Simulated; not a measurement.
Structures of equal composition on the (111) surface of silicon: B on one of 4 surface atoms, no caps; B on one of 4 atoms under the surface, no caps. The slabs share one bottom face, and each structure is named by its start. These are constructed structures in small cells; real faces may alloy, dewet or reconstruct in larger ones, and not all known structures of the face are among them. Slabs of about 14 Å, Fermi-Dirac smearing of 0.025 eV. Bottom of the slabs: built like the top, H on every dangling bond, free. Relaxed from the named starts with such symmetry as they have, on meshes of like density; energies extrapolated to zero smearing; spin only where a row says so; no spin-orbit coupling, no U. Brackets mark spin-polarised runs, whose order is one that fits the cell. Where a second, spin-polarised start was run, the lower counts.

Computed with PBE (plane waves to 420 eV, PAW).

Problem. Rank these by energy per 1x1 cell (lowest first), as PBE gives it.

Solution. B on one of 4 atoms under the surface, no caps (0.000 eV (like top atoms buckled by 1.1 Å) [spin start, no net moment], no gap on the mesh), B on one of 4 surface atoms, no caps (0.088 eV [spin, 0.9 μB a cell], no gap on the mesh)
